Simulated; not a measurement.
Seebeck coefficient (μV/K, mean over directions) of p-type SiO2 (P3_221) against carrier density, PBEsol, rigid bands. Computed gap 5.72 eV; densities at which minority carriers matter at this gap, or further valleys turn the trend, are left out. Conductivity mass 4.9 mₑ (harmonic mean over directions), N_v = 1.0e21 cm⁻³ at 300 K.

| hole density | 300 K | 500 K |
|---|---|---|
| 1e16 cm⁻³ | 1214 | 1250 |
| 1e17 cm⁻³ | 1015 | 1051 |
| 1e18 cm⁻³ | (withheld) | 853 |
| 3e18 cm⁻³ | 722 | 758 |
| 1e19 cm⁻³ | 618 | 655 |
| 3e19 cm⁻³ | 524 | (withheld) |
| 1e20 cm⁻³ | 420 | 456 |
| 3e20 cm⁻³ | 327 | 361 |
| 1e21 cm⁻³ | 225 | 257 |

Problem. Fill in the missing entries.

Solution. 
- 1e18 cm⁻³, 300 K: 817
- 3e19 cm⁻³, 500 K: 560

Rigid bands with a gap fixed in temperature, one relaxation time for all states, no polarons or phonon drag, and whether or not such doping can be reached. Spin-orbit coupling is left out; where it splits the top of the valence band, N_v and the p-type Seebeck coefficient come out somewhat high without it.
